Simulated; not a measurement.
The reference is MgS in the rock salt structure (space group Fm-3m, No. 225).

```
MgS
1.0
    0.00000     2.59100     2.59100
    2.59100     0.00000     2.59100
    2.59100     2.59100     0.00000
Mg S
1 1
Direct
  0.00000   0.00000   0.00000
  0.50000   0.50000   0.50000
```

Cartesian axes are those of the cell as printed.

Computed with Kohn–Sham DFT with the PBEsol functional, run with PAW and 420 eV plane waves, without spin-orbit coupling.

For the base:

Smallest direct gap: 3.69 eV
Valley order: X along ⟨100⟩ 2.73 eV; Γ 3.69 eV
Valence-band top at Γ: 0.00, 0.00, 0.00 eV
Volume per atom: 17.39 Å³
Pressure: 0.00 GPa

Perturbation: biaxial strain −0.42 %, plane normal [111], relaxed out of plane (Cartesian); in-plane vectors clamped, the third vector and the atoms free.

### Question
What does the calculation give for the smallest direct gap, valley order, valence-band top at Γ, volume per atom and pressure after the change?

### Answer
The smallest direct gap goes up by 0.03 eV, from 3.69 eV to 3.72 eV; the valley order (the lowest conduction-band minima on the path, energy above the VBM, named in the base's zone) becomes X along ⟨100⟩ 2.72 eV (the three X valleys stay equivalent, as the threefold axis along [111] is kept); Γ 3.72 eV (base: X along ⟨100⟩ 2.73 eV; Γ 3.69 eV); the valence-band top at Γ (three highest levels, from the VBM) changes from 0.00, 0.00, 0.00 eV to 0.00, 0.00, -0.06 eV; the volume per atom decreases by 0.105 Å³ (17.39 Å³ → 17.29 Å³); the pressure (mean of the normal stresses, compression positive) goes from zero to 0.48 GPa.

Stability against distortions was not tested.
